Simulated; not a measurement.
Here is the system:

End structure of a constructed model of the (100) surface of bcc Fe, ferromagnetic, a layer of Cr in place of the second plane (bottom of the slab: a bare face, its two planes held):

```yaml
crystal:
  lattice:
    - [2.83070, 0.00000, 0.00000]
    - [0.00000, 2.83070, 0.00000]
    - [0.00000, 0.00000, 23.50000]
  atoms:
    - { symbol: Fe, position: [0.50000, 0.50000, 0.34764] }
    - { symbol: Fe, position: [0.00000, 0.00000, 0.40787] }
    - { symbol: Fe, position: [0.50000, 0.50000, 0.46993] }
    - { symbol: Fe, position: [0.00000, 0.00000, 0.53003] }
    - { symbol: Cr, position: [0.50000, 0.50000, 0.59164] }
    - { symbol: Fe, position: [0.00000, 0.00000, 0.64837] }
```

Model: 6-atom slab, 7.2 Å thick at the start (thin: gaps and levels are the slab's own), 13x13x1 mesh, Fermi-Dirac 0.1 eV, dipole correction, 2 atoms held, the rest relaxed; held to the start's symmetry, so lower structures may exist; spin-polarised, ending with about 11.2 μB a cell; orders that need a larger cell were not tried, no spin-orbit, no U. It is one candidate, not shown to be the stable structure of the face.

### Question
Give the work function of the top face at the level PBE run with an electronic-structure code.

### Answer
4.23 eV
